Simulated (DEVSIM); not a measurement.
Device: TiN/SiO2/n-Si capacitor, at 300 K.

```
layer (left to right)  material  thickness (nm)  Nd (cm⁻³)
---------------------  --------  --------------  ---------
1                          SiO2            5.60          -
2                            Si            1900     9.6e16
```

Metal gate on the left, work function 4.7 eV. Fixed charge at the semiconductor interface 2e10 cm⁻² (in units of +e); no interface traps.

The device is made up for the run: typed textbook-type constants, with dimensions and the other settings drawn at random. Values at 300 K.

| parameter | SiO2 | Si |
|---|---|---|
| gap (eV) | 9 | 1.124 |
| affinity (eV) | 0.9 | 4.05 |
| permittivity | 3.9 | 11.7 |
| Nc (cm⁻³) | - | 2.86e19 |
| Nv (cm⁻³) | - | 3.1e19 |

Model (solved in DEVSIM): 1D Poisson equation in equilibrium, Boltzmann statistics, complete ionisation; no quantum confinement or tunnelling. Metal contacts follow the ideal Schottky-Mott rule: no Fermi-level pinning, no interface dipoles.

The interface trap density was swept, all else fixed.

```json
[
 {"interface trap density (cm^-2 eV^-1)": "0", "minimum of the low-frequency capacitance (μF/cm²)": "0.0934", "threshold voltage (band bending 2φF) (V)": "-0.59", "flat-band voltage (V)": "0.50"},
 {"interface trap density (cm^-2 eV^-1)": "1e10", "minimum of the low-frequency capacitance (μF/cm²)": "0.0945", "threshold voltage (band bending 2φF) (V)": "-0.59", "flat-band voltage (V)": "0.50"},
 {"interface trap density (cm^-2 eV^-1)": "1e11", "minimum of the low-frequency capacitance (μF/cm²)": "0.104", "threshold voltage (band bending 2φF) (V)": "-0.60", "flat-band voltage (V)": "0.51"},
 {"interface trap density (cm^-2 eV^-1)": "3e11", "minimum of the low-frequency capacitance (μF/cm²)": "0.125", "threshold voltage (band bending 2φF) (V)": "-0.62", "flat-band voltage (V)": "0.53"},
 {"interface trap density (cm^-2 eV^-1)": "1e12", "minimum of the low-frequency capacitance (μF/cm²)": "0.188", "threshold voltage (band bending 2φF) (V)": "-0.70", "flat-band voltage (V)": "0.61"},
 {"interface trap density (cm^-2 eV^-1)": "2e12", "minimum of the low-frequency capacitance (μF/cm²)": "0.253", "threshold voltage (band bending 2φF) (V)": "-0.81", "flat-band voltage (V)": "0.71"}
]
```

From the first row to the last the minimum of the low-frequency capacitance goes from 0.0934 to 0.253. From the first row to the last the threshold voltage (band bending 2φF) goes from -0.59 to -0.81.
